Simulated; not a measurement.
Consider ZnO in the wurtzite structure (space group P6_3mc, No. 186; a = 3.1869 Å, c = 5.1526 Å). Axes: x lies along a and z along c of the hexagonal cell.

The values are results of plane-wave PAW DFT at the LDA level (unnamed code 420 eV), no SOC, not measurements.

Now apply this change: every lattice vector is stretched by 3.00 %; the atoms relax in the strained cell.

**Question.** Predict the stress tensor and what it implies for the stiffness.

**Answer.** Stress of the strained cell less that of the base (GPa, compression positive):
```
 -11.74    0.00    0.00
   0.00  -11.74    0.00
   0.00    0.00  -11.70
```

Then B = −ΔP/(ΔV/V₀) with ΔV/V₀ = 0.0927 gives secant stiffness values (nonlinear terms included at this strain): B (at held cell shape, above the free-shape value) ≈ 126 GPa.

As a check, the harmonic strain energy −½ V₀ Δσ:ε is 37 meV/atom; the computed energy rise is 42 meV/atom.

Whether these cells are dynamically stable was not tested.
